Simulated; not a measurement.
Results of HSE06 (PAW) for SiO₂ (C2/c, No. 15, 18 atoms in the cell; start mp-12787).

Run with plane-wave cutoff 500 eV, 6×6×4 k mesh (along the axes of the cell as run), gaussian smearing 0.02 eV, scalar-relativistic PAW data made under PBE.

Cell (relaxed with r²SCAN):

```
CELL_PARAMETERS angstrom
      6.89815    -2.43336     0.01851
      6.89815     2.43336     0.01851
     -5.48656     0.00000     6.76903
ATOMIC_POSITIONS crystal
  Si 0.41864 0.91464 0.65360
  Si 0.58136 0.08536 0.34640
  Si 0.08536 0.58136 0.84640
  Si 0.91464 0.41864 0.15360
  Si 0.96833 0.03167 0.25000
  Si 0.03167 0.96833 0.75000
  O  0.71090 0.16066 0.31373
  O  0.28910 0.83934 0.68627
  O  0.83934 0.28910 0.18627
  O  0.16066 0.71090 0.81373
  O  0.26643 0.94462 0.43171
  O  0.73357 0.05538 0.56829
  O  0.05538 0.73357 0.06829
  O  0.94462 0.26643 0.93171
  O  0.22093 0.35521 0.31319
  O  0.77907 0.64479 0.68681
  O  0.64479 0.77907 0.18681
  O  0.35521 0.22093 0.81319
```

### Question
Give the computed band gap.

### Answer

* **band gap**: 7.77 eV (on the SCF k mesh)

Note: cell and atoms aren't relaxed at this level (largest force component 0.06 eV/Å).

Computed values are for the static lattice.

It cost about 110 core-minutes (a rough figure) of CPU time.

A start named mp-… is a Materials Project structure, which need not be a measured phase.

The program is an electronic-structure code.
